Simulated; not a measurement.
A structure of rock-salt TiN (0 0 1) on rock-salt MgO (0 0 1) (film strained to the substrate, started from cuts of the bulks and a machine-learned relaxation; slabs Mg8O8 and N6Ti6, which can lie off the formulas) off equilibrium:

```
CELL_PARAMETERS angstrom
      3.00777     0.00000    -0.00623
      0.00000     3.00776    -0.00623
      0.18220     0.18220    30.00559
ATOMIC_POSITIONS crystal
  Mg 0.85537 0.85537 0.10707
  Mg 0.35629 0.35629 0.03464
  Mg 0.85611 0.85611 0.24993
  Mg 0.35589 0.35589 0.17844
  Mg 0.85221 0.85221 0.39229
  Mg 0.35499 0.35499 0.32125
  Mg 0.84612 0.84612 0.53423
  Mg 0.34843 0.34843 0.46290
  O  0.35541 0.35541 0.10750
  O  0.85636 0.85636 0.03670
  O  0.35596 0.35596 0.25008
  O  0.85585 0.85585 0.17875
  O  0.35212 0.35212 0.39214
  O  0.85480 0.85480 0.32134
  O  0.34616 0.34616 0.53237
  O  0.84848 0.84848 0.46248
  N  0.34321 0.34321 0.67747
  N  0.84570 0.84570 0.60613
  N  0.34683 0.34683 0.81972
  N  0.84237 0.84237 0.74838
  N  0.35943 0.35943 0.96216
  N  0.85511 0.85511 0.89078
  Ti 0.84319 0.84319 0.67803
  Ti 0.34537 0.34537 0.60999
  Ti 0.84667 0.84667 0.81923
  Ti 0.34246 0.34246 0.74889
  Ti 0.85971 0.85971 0.95836
  Ti 0.35514 0.35514 0.89017
```

All values below come from PBE (plane waves to 420 eV, PAW). No spin–orbit coupling; the runs are not spin-polarised. Its k-point mesh 10×10×1, Fermi–Dirac width 0.05 eV.

What forces act on the atoms (eV/Å, in the order given), and what is the pressure?


```tsv
atom	Fx	Fy	Fz
Mg1	0.009	0.009	0.248
Mg2	0.012	0.012	0.578
Mg3	-0.008	-0.008	0.042
Mg4	-0.001	-0.001	0.127
Mg5	-0.006	-0.006	-0.151
Mg6	-0.010	-0.010	-0.031
Mg7	0.004	0.004	-0.550
Mg8	0.007	0.007	-0.313
O9	0.007	0.007	-0.256
O10	0.007	0.007	-0.698
O11	-0.006	-0.006	-0.064
O12	-0.002	-0.002	-0.104
O13	-0.004	-0.004	0.049
O14	-0.007	-0.007	-0.046
O15	0.013	0.013	0.766
O16	0.008	0.008	0.295
N17	0.001	0.001	0.266
N18	-0.011	-0.011	0.029
N19	0.015	0.015	-0.427
N20	0.023	0.023	0.467
N21	-0.028	-0.028	0.057
N22	-0.014	-0.014	-0.249
Ti23	0.020	0.020	-0.018
Ti24	-0.005	-0.005	-0.240
Ti25	0.027	0.027	0.555
Ti26	0.049	0.049	-0.551
Ti27	-0.065	-0.065	0.191
Ti28	-0.032	-0.032	0.028
```

Pressure: -1.32 GPa.
